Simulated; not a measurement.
The (110) surface of germanium (in the relaxation the top Cl atoms buckled by 0.8 Å), C on one of 2 atoms of the third shell, Cl on every dangling bond (bottom of the slab: built like the top, H on every dangling bond, free)

The numbers are results of PBE (plane waves to 420 eV, PAW), not measurements.

Model: 18-atom slab, 15.5 Å thick at the start with caps and adatoms, 7x5x1 mesh, Fermi-Dirac 0.025 eV, dipole correction, 2 atoms held, the rest relaxed; start symmetry kept, larger cells not searched; no spin (no spin-polarised run to compare; every dangling bond is capped, so no moments are expected), no spin-orbit, no U. The slab shows no gap on its mesh. In PBE it lies 0.31 eV a 1x1 cell over the lowest computed structure of the same composition (C on one of 2 atoms under the surface, Cl on every dangling bond).

The work function of the top face is 6.21 eV. The energy released by relaxation is 1.80 eV and the cost comes out as about 10 core-minutes (a rough figure).
